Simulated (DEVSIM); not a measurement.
Device: Al/ZrO2/n-Ge capacitor, at 400 K.

Layer 1 from the left is ZrO2, thickness (nm) 2.50. Layer 2 from the left is Ge, thickness (nm) 12000, Nd (cm⁻³) 2.4e15.

Metal gate on the left, work function 4.1 eV. Fixed charge at the semiconductor interface 1.3e11 cm⁻² (in units of +e); no interface traps.

Constants are typed, rounded textbook-type inputs, not results; the design itself was drawn at random and stands for no fabricated device. Values at 300 K; Nc and Nv go as T^1.5, mobilities as T to minus their exponent, the gap by Varshni's rule with the affinity fixed.

ZrO2: gap (eV) 5.7, affinity (eV) 2.6, permittivity 25. Ge: gap (eV) 0.664, affinity (eV) 4, permittivity 16, Nc (cm⁻³) 1.04e19, Nv (cm⁻³) 6e18, Varshni α (eV/K) 0.000477, Varshni β (K) 235.

Model (solved in DEVSIM): 1D Poisson equation in equilibrium, Boltzmann statistics, complete ionisation; no quantum confinement or tunnelling. Metal contacts follow the ideal Schottky-Mott rule: no Fermi-level pinning, no interface dipoles.

**Question.** What does the simulation give for the flat-band voltage, the minimum of the low-frequency capacitance, the threshold voltage (band bending 2φF)?

**Answer.** flat-band voltage -0.20 V; minimum of the low-frequency capacitance 0.140 μF/cm²; threshold voltage (band bending 2φF) -0.25 V.
